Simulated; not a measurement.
Model: Si(100) surface of dimers buckled in the p(2x2) pattern, one row of 4 dimers, 5 layers, bottom layer H-capped and fixed; cell 7.7 x 15.3 Å; about 6 Å thick over the host's atoms, 24 atoms held; the lower dihydride is canted and the layers over it are shifted sideways by a few tenths of an Å, alike in all states. Computed with PBE-D3(BJ) (plane waves to 420 eV, PAW). k mesh 2 x 1 x 1. The slab states were run without spin polarisation. A thicker slab, a larger cell or a denser mesh can move such energies by a tenth of an eV or more. Barriers come from a climbing-image nudged elastic band between relaxed ends, or a saddle search from its top (force threshold 0.05 eV/Å), without zero-point or thermal terms. The saddle order is not shown. The ends were relaxed from one prepared geometry each.

Consider this step: H2O dissociates at its O-H bond, O on Si and H on Si (intradimer).

Start:

```csv
atom,x (Å),y (Å),z (Å)
Si(5),1.054,6.538,6.419
Si(7),4.658,6.310,6.305
Si(28),1.564,8.323,7.912
Si(30),3.885,8.278,7.335
Si(32),1.064,10.116,6.421
Si(34),4.690,10.309,6.456
O(a0),4.543,7.806,9.170
H(a1),3.750,7.957,9.733
H(a2),4.662,6.815,9.139
```

End:

| atom | x (Å) | y (Å) | z (Å) |
|---|---|---|---|
| Si(5) | 1.048 | 6.444 | 6.379 |
| Si(7) | 4.680 | 6.335 | 6.403 |
| Si(28) | 1.742 | 8.315 | 7.627 |
| Si(30) | 4.162 | 8.308 | 7.596 |
| Si(32) | 1.053 | 10.184 | 6.374 |
| Si(34) | 4.683 | 10.290 | 6.431 |
| O(a0) | 4.826 | 8.326 | 9.135 |
| H(a1) | 1.168 | 8.292 | 9.013 |
| H(a2) | 4.797 | 7.476 | 9.603 |

Question: Give the geometry at the top of the path.

Answer: 
```
atom    x (Å)  y (Å)  z (Å)
------  -----  -----  -----
Si(5)    1.05   6.47   6.40
Si(7)    4.69   6.29   6.38
Si(28)   1.63   8.33   7.73
Si(30)   4.00   8.29   7.38
Si(32)   1.05  10.18   6.39
Si(34)   4.69  10.32   6.44
O(a0)    4.12   8.14   9.21
H(a1)    2.82   8.17   9.18
H(a2)    4.41   7.25   9.48
```
It lies 0.35 eV over the start.
